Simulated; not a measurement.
Start of a relaxation of (Ru,W) alloy cell RuW (hexagonal close-packed start), prepared with a machine-learned potential:

```xyz
16
Lattice="0.0000 -4.9313 -4.4982 0.0000 4.9313 -4.4982 5.4118 0.0000 4.4982" Properties=species:S:1:pos:R:3 pbc="T T T"
Ru     1.3674    -0.7966    -3.3736
W      5.4275     1.8117     1.1246
W      5.4275    -3.1195     1.1246
W      4.0432    -0.6539     1.1246
Ru     2.6914     1.6690    -3.3737
Ru     2.6914    -3.2622    -3.3736
Ru     1.3674     4.1347    -3.3736
W      4.0432    -0.6539    -3.3736
W      2.7216    -1.8117    -1.1245
W      1.3373     0.6539    -1.1245
W      1.3373     0.6539    -5.6227
Ru    -0.0145     3.2622    -5.6227
Ru     4.0733     0.7966    -1.1245
Ru     4.0733    -4.1347    -1.1245
W      2.7216     3.1196    -1.1245
Ru    -0.0145    -1.6690    -5.6227
```

Method: r2SCAN (plane waves to 500 eV, PAW). Spin–orbit coupling is left out; the runs are not spin-polarised. Its k-point mesh 6×6×6, Fermi–Dirac width 0.05 eV.

Held fixed: nothing of the cell; free forces relaxed under 0.03 eV/Å.

**Question.** What does it relax into, and how much energy is released?

**Answer.** The energy falls by 0.304 eV, and the end has space group Pnma, which the start had and the run cannot lower.

```xyz
16
Lattice="0.0000 -4.9184 -4.3975 0.0000 4.9184 -4.3975 5.4719 0.0000 4.3975" Properties=species:S:1:pos:R:3 pbc="T T T"
Ru     1.3896    -0.7891    -3.2981
W      5.5485     1.8133     1.0994
W      5.5485    -3.1051     1.0994
W      4.0274    -0.6459     1.0994
Ru     2.7144     1.6701    -3.2981
Ru     2.7144    -3.2483    -3.2981
Ru     1.3896     4.1293    -3.2981
W      4.0274    -0.6459    -3.2981
W      2.8126    -1.8133    -1.0994
W      1.2914     0.6459    -1.0994
W      1.2914     0.6459    -5.4969
Ru    -0.0216     3.2483    -5.4969
Ru     4.1255     0.7891    -1.0994
Ru     4.1255    -4.1293    -1.0994
W      2.8126     3.1051    -1.0994
Ru    -0.0216    -1.6701    -5.4969
```
